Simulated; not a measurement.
This concerns the energy of one form of Si(CN2)2 over another. The value is E(A) − E(B), in meV per atom.

A: Si(CN2)2 (Imma), 14 atoms in the cell; this is a structure built by hand that this text hasn't matched to a measured one; metallic (partly filled levels) with PBE, k-point mesh 8×8×8 on the run's own vectors.
```
CELL_PARAMETERS angstrom
     -2.39512    -2.80947     3.94564
     -2.39512     2.80947     3.94564
     -4.79025     0.00000     0.00000
ATOMIC_POSITIONS crystal
  C  0.00000 0.50000 0.50000
  C  0.00000 0.50000 0.00000
  Si 0.00000 0.00000 0.00000
  Si 0.50000 0.50000 0.00000
  C  0.65526 0.15526 0.59474
  C  0.34474 0.84474 0.40526
  N  0.27895 0.77895 0.71716
  N  0.27895 0.77895 0.22495
  N  0.20404 0.32772 0.23412
  N  0.82772 0.70404 0.23412
  N  0.72105 0.22105 0.28284
  N  0.72105 0.22105 0.77505
  N  0.79596 0.67228 0.76588
  N  0.17228 0.29596 0.76588
```

B: Si(CN2)2 (spinel, Fd-3m), 14 atoms in the cell; this is a structure built by hand that this text hasn't matched to a measured one; metallic (partly filled levels) with PBE, k-point mesh 8×8×8 on the run's own vectors.
```xyz
14
Lattice="0.0000 3.6276 3.6276 3.6276 0.0000 3.6276 3.6276 3.6276 0.0000" Properties=species:S:1:pos:R:3 pbc="T T T"
C      0.9069     0.9069     0.9069
C      2.7207     0.9069     2.7207
C      2.7207     2.7207     0.9069
C      0.9069     2.7207     2.7207
Si     5.4414     5.4414     5.4414
Si     3.6276     3.6276     3.6276
N      2.6212     2.6212     2.6212
N      4.6340     2.6212     4.6340
N      4.6340     4.6340     2.6212
N      2.6212     4.6340     4.6340
N      6.4478     6.4478     6.4478
N      4.4350     6.4478     4.4350
N      4.4350     4.4350     6.4478
N      6.4478     4.4350     4.4350
```

Computed with an electronic-structure code (plane waves, PAW), the program's default PAW set, cutoff 420 eV. The structures are at rest with PBE; other levels are single points on them. HSE06 runs on coarser k-point meshes, mended by the PBE difference between the two meshes. Neutral cells; Fermi-Dirac smearing of at most 0.05 eV in the solids, energies taken to zero width. The lattices are those relaxed with PBE, so at other levels the solids can be strained, which adds to the spread. A dispersion term (D3(BJ), or D4 for r2SCAN) was computed beside these levels and is taken off wherever the name lacks it. Static lattices, no vibrational contributions. No structure search was made; lower ones may exist. The state moves with the level: B is free of partly filled levels with HSE06 but metallic or partly filled with PBE. No phonons were computed, so the higher form may be unstable once its symmetry is let go.

Q: Estimate the value that HSE06 returns for this input.

A: -460 meV/atom for A less B, so Si(CN2)2 (Imma) (A) lies lower.

Q: How does the value move with the functional?

A: 
```
Level  value (meV/atom)  less HSE06
-----  ----------------  ----------
PBE                -454           6
```

The levels span 6 meV/atom, from HSE06 (-460) to PBE (-454).

The program is an electronic-structure code.
